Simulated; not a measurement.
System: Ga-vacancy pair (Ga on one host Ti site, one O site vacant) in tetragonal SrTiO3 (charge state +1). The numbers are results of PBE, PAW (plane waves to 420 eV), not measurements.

80-site cell at the relaxed PBE lattice, one k-point at (0.250, 0.250, 0.250), smearing 0.01 eV, spin-restricted, no finite-size correction. Energies are static. The charge state is imposed; whether it is stable for some Fermi level was not computed. Forms of the defect that were not tried may lie lower. The start lies 0.12 eV above the lowest site run (PBE).

Barriers: single points on a 2×2×2 k-point mesh shifted by half a step at the bands' geometries.

The step: a nearby O atom hops onto the vacant site (Ga-vacancy distance between ideal sites 1.97 → 4.24 Å); the atom moves 2.33 Å along (-0.42, -0.02, 0.00) of the unit cell; the moving atom starts with neighbours 2 Ti at 1.98 Å and ends with Ga at 2.06; Ti at 1.91 Å.

What is the computed migration barrier of this step (PBE, PAW)?

0.50 eV forward and 0.31 eV backward. At the saddle the moving atom has neighbours Ti at 1.79 Å. The saddle point's order was not checked.
